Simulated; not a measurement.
**Ir, response to strain**

The reference is Ir in the fcc (Cu type) structure (space group Fm-3m, No. 225; a = 3.8716 Å; relaxed with 0.1 eV smearing). Axes: x, y, z lie along the cube axes.

Strains are applied to the cell and any free atomic positions relax; under biaxial strain the out-of-plane vector relaxes too.

Level of theory: PBE (PAW; 420 eV plane waves; no spin-orbit coupling).

Notes on the quantities. pressure: mean of the normal stresses, compression positive; energy relative to the base: free energy F.

```csv
change,pressure,ratio −ε⊥/ε∥,energy relative to the base,shortest interatomic distance
base,0.0 GPa,–,0 meV/atom,273.8 pm
"biaxial strain −2.50 %, plane normal [111], relaxed out of plane",15.2 GPa,0.53,+48 meV/atom,266.9 pm
"biaxial strain −1.67 %, plane normal [111], relaxed out of plane",9.6 GPa,0.52,+21 meV/atom,269.2 pm
"biaxial strain −1.25 %, plane normal [111], relaxed out of plane",7.0 GPa,0.52,+12 meV/atom,270.3 pm
"biaxial strain −0.83 %, plane normal [111], relaxed out of plane",4.5 GPa,0.52,+5.0 meV/atom,271.5 pm
"biaxial strain −0.42 %, plane normal [111], relaxed out of plane",2.2 GPa,–,+1.3 meV/atom,272.6 pm
"biaxial strain +0.42 %, plane normal [111], relaxed out of plane",-2.1 GPa,–,+1.2 meV/atom,273.8 pm
"biaxial strain +0.83 %, plane normal [111], relaxed out of plane",-4.1 GPa,0.51,+4.7 meV/atom,273.8 pm
"biaxial strain +1.25 %, plane normal [111], relaxed out of plane",-5.9 GPa,0.51,+10 meV/atom,273.8 pm
"biaxial strain +2.50 %, plane normal [111], relaxed out of plane",-10.9 GPa,0.50,+40 meV/atom,273.8 pm
```

Stability against distortions was not tested. The final runs are not spin-polarised.
